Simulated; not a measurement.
Worked example: self-consistent single point of the (001) slab of Bi (cut from a parent of space group no. 166; 6 atoms in the cell) in the unnamed code.

Method of the run: PBE with spin-orbit coupling, PAW files (plane waves; the unnamed code).

```xyz
6
Lattice="4.4817 0.0000 0.0000 -2.2409 3.8813 0.0000 0.0000 0.0000 25.5038" Properties=species:S:1:pos:R:3 pbc="T T T"
Bi     2.2409     1.2938     8.0000
Bi     0.0000     0.0000     9.5971
Bi     0.0000     2.5875    11.9533
Bi     2.2409     1.2938    13.5505
Bi     0.0000     0.0000    15.9067
Bi     0.0000     2.5875    17.5038
```

Reference input (self-consistent single point, DFT, PBE, plane waves, PAW files): kpoints.mp_grid.grid = 5 5 1; hamiltonian.xc = pbe; hamiltonian.pseudopotentials = {kind: paw} (the program's default PAW files); scf.occupations.method = fermi_dirac; scf.occupations.width = 0.1 eV. This run's input differs from it in these lines:

Unnamed-code input:
```diff
@@ -16,3 +16,6 @@
   xc: pbe
-  pseudopotentials: { paw: { folder: ./paw }, kind: paw }
+  pseudopotentials: { paw: { folder: ./paw }, kind: paw_fr }
+magnetization:
+  noncollinear: true
+  spin_orbit: true
 scf:
```

Log, with long lists cut:

```
SCF iter   1: F=—  HF=-74646.776447 eV  |F-HF|=—  |Δ(HF+E_count)|=         —  Δρ=7.83e-3  dr2=5.40e-1  dr2_m=0.00e0 (ungated)  ethr=5.94e-4  |M|=0.00e0 ∫|m|=0.00e0 μB  |m|>n=0.0e0 m-floor=0.0e0 τ_xc=0.0e0  β_m=1.00  ⟨swp⟩=1.4  Hψ=1697  notcnv=0
all-band conjugate gradients solve this SCF's bands
preconditioner: auto → LDOS
spin=Noncollinear: LDOS preconditioning applied to the charge; magnetization (m_x, m_y, m_z) channels mix plain (no charge-response kernel on spin).
   [... lines left out ...]
SCF iter   6: F=—  HF=-74646.712698 eV  |F-HF|=—  |Δ(HF+E_count)|=   1.46e-4  Δρ=1.24e-5  dr2=8.56e-7  dr2_m=0.00e0 (ungated)  ethr=1.49e-8  |M|=0.00e0 ∫|m|=0.00e0 μB  |m|>n=0.0e0 m-floor=0.0e0 τ_xc=0.0e0  β_m=0.80  ⟨swp⟩=2.0  Hψ=501  notcnv=0  defer=6
SCF iter   7: F=-74646.712699 eV  HF=-74646.712699 eV  |F-HF|=9.83e-8  |Δ(HF+E_count)|=   4.90e-7  Δρ=3.89e-6  dr2=8.25e-8  dr2_m=0.00e0 (ungated)  ethr=1.11e-10  |M|=0.00e0 ∫|m|=0.00e0 μB  |m|>n=0.0e0 m-floor=0.0e0 τ_xc=0.0e0  ⟨swp⟩=13.6  Hψ=1386  notcnv=0
SCF 1 converged in 7 iterations: F = -74646.712699 eV  dr2 = 8.25e-8
Magnetization: |M| = 0.0000 μB,  M = (+0.0000, +0.0000, +0.0000) μB
Absolute magnetization: 0.0000 μB (∫|m|)
  site 0: m = (+0.0000, +0.0000, +0.0000) μB, |m| = 0.0000 μB  (R = 1.25 Å)
  site 1: m = (+0.0000, +0.0000, +0.0000) μB, |m| = 0.0000 μB  (R = 1.25 Å)
  site 2: m = (+0.0000, +0.0000, +0.0000) μB, |m| = 0.0000 μB  (R = 1.25 Å)
  site 3: m = (+0.0000, +0.0000, +0.0000) μB, |m| = 0.0000 μB  (R = 1.25 Å)
  site 4: m = (+0.0000, +0.0000, +0.0000) μB, |m| = 0.0000 μB  (R = 1.25 Å)
  site 5: m = (+0.0000, +0.0000, +0.0000) μB, |m| = 0.0000 μB  (R = 1.25 Å)
Free energy (F): -74646.712699 eV
Internal energy: -74646.631278 eV  (E = F + TS)
E sigma→0 (E₀):  -74646.671989 eV
Entropy (-TS):   -0.081421 eV (-13.570 meV/atom)
Fermi energy:    2.607147 eV
   [... lines left out ...]
  atom   6  Bi     0.00000000     0.00000000     0.43497706
--- Stress (GPa, compression-positive) ---
        1.503305       0.000000      -0.000000
        0.000000       1.503305       0.000000
        0.000000       0.000000       1.336556
  P = ⅓ Tr σ = 1.4477 GPa (14.477 kbar)
  The stress holds the Pulay correction. Without it, at fixed plane waves, as pw.x and ABINIT print it: P = 1.4155 GPa
```

The run converged in 7 iterations. Against the reference run the largest force goes from 0.336 to 0.435 eV/Å.

The starting cell has typed, rounded lattice constants, without a prior relaxation at this level. The slab is cut from that crystal, and its faces are unrelaxed. Its lattice was rescaled in the plane by a random factor within 2.5 % of one.
